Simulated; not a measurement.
## Response to strain in ZnCu2SnS4

Base system: ZnCu₂SnS₄ (space group I-4, No. 82; a = 5.374 Å, c = 10.755 Å).

Strains are applied to the cell and any free atomic positions relax.

All numbers come from PBEsol/PAW, no spin-orbit coupling.

Notes on the quantities. energy relative to the base: free energy F.

```json
[
 {"isotropic strain (%)": "0", "energy relative to the base (meV/atom)": "0.0"},
 {"isotropic strain (%)": "0.75", "energy relative to the base (meV/atom)": "2.4"},
 {"isotropic strain (%)": "1.5", "energy relative to the base (meV/atom)": "9.3"},
 {"isotropic strain (%)": "2.25", "energy relative to the base (meV/atom)": "?"},
 {"isotropic strain (%)": "3", "energy relative to the base (meV/atom)": "35.1"}
]
```

Question: Fit ΔE = Aε² + Bε³ (ε in %) to the rows shown and predict the withheld row.

Answer: Least squares on the printed values gives A = 4.37 and B = -0.16 meV/atom (largest residual 0.0 meV/atom); this predicts 20.3 meV/atom, and the run gives 20.3 meV/atom, in agreement.

Whether these cells are dynamically stable was not tested. All final runs are without spin polarisation.
